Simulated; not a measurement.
## A computed series for MgTe: response to strain

Take MgTe in the wurtzite structure (space group P6_3mc, No. 186; a = 4.561 Å, c = 7.413 Å) as the base. Axes: x lies along a and z along c of the hexagonal cell.

Strains are applied to the cell and any free atomic positions relax; under biaxial strain the out-of-plane vector relaxes too.

The values are results of PBEsol/PAW, no SOC, earlier PAW set, not measurements.

Before the change:

| Item | Value |
|---|---|
| Band gap | 2.39 eV |

Problem. The aim is a band gap between 1.85 eV and 1.97 eV. Which of these changes reaches it?
A) isotropic strain +4.06 %
B) isotropic strain −4.99 %
C) tensor shear ε_xy = +1.73 %
D) tensor shear ε_xz = +0.70 %
E) biaxial strain −0.29 %, plane normal [001], relaxed out of plane

Solution. A, isotropic strain +4.06 %. It gives 1.89 eV; biaxial strain −0.29 %, plane normal [001], relaxed out of plane gives 2.41 eV; tensor shear ε_xy = +1.73 % gives 2.33 eV; isotropic strain −4.99 % gives 2.98 eV; tensor shear ε_xz = +0.70 % gives 2.37 eV. Changes not listed may reach it too

Spin-orbit coupling, missing from the scalar runs, can matter with Te. No phonon test of stability was made.
